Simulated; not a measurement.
Effect of biaxial strain −0.42 %, plane normal [111], relaxed out of plane on Pd

The reference is Pd in the fcc (Cu type) structure (space group Fm-3m, No. 225; a = 3.945 Å; relaxed with 0.1 eV smearing). Axes: x, y, z lie along the cube axes.

Modification: compressive biaxial strain of 0.42 % in the plane normal to [111], as in epitaxy on a mismatched substrate; the out-of-plane cell vector and the atoms relax.

Method: PBE, PAW, 420 eV (without spin-orbit coupling). Settings: 29×29×29 k-points, 0.1 eV Fermi–Dirac smearing.

Volume per atom: 15.28 Å³ (base 15.35 Å³)
Space group: R-3m (No. 166) (base Fm-3m (No. 225))
Shortest interatomic distance: 2.778 Å (base 2.790 Å)
Energy relative to the base (free energy F): +0.5 meV/atom
Pressure (mean of the normal stresses, compression positive): 0.8 GPa (base 0.0 GPa)
Band gap: zero (base zero)
Out-of-plane strain: +0.38 %
Mean in-plane stress (compression positive): +1.2 GPa

Final structure (turned so that z lies along the plane normal):

```
CELL_PARAMETERS angstrom
      2.77817     0.00000     0.00000
      1.38908     2.40596     0.00000
      1.38908    -0.80199     2.28656
ATOMIC_POSITIONS crystal
  Pd 0.00000 0.00000 0.00000
```

No phonon test of stability was made. The final runs are not spin-polarised.
